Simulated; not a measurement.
# (ZnS)1/(ZnTe)3 zinc blende (001) superlattice on ZnTe

A (001) superlattice of 1 double layers of ZnS and 3 of ZnTe (both in the zinc blende type), in-plane lattice that of ZnTe; the cell holds Zn4S1Te3.

Calculation: PBE (plane waves to 420 eV, PAW). Spin–orbit coupling is left out; with elements this heavy it can move edges by tenths of an eV. Its k-point mesh 6×6×2, Fermi–Dirac width 0.01 eV.

- period = 11.55 Å
- in-plane lattice vector = 4.370 Å
- strain of bulk ZnS held on this lattice, in plane and along the normal = +13.53 %, then -17.06 %
- PBE gap of the superlattice over the mesh and listed points off it = 0.98 eV

```xyz
8
Lattice="4.3699 0.0000 0.0000 0.0000 4.3699 0.0000 0.0000 0.0000 11.5526" Properties=species:S:1:pos:R:3 pbc="T T T"
Zn     0.0000     0.0000     0.0422
S      2.1850     0.0000     1.2151
Zn     2.1850     2.1850     2.3880
Te     0.0000     2.1850     3.9146
Zn     0.0000     0.0000     5.4487
Te     2.1850     0.0000     6.9914
Zn     2.1850     2.1850     8.5341
Te     0.0000     2.1850    10.0681
```
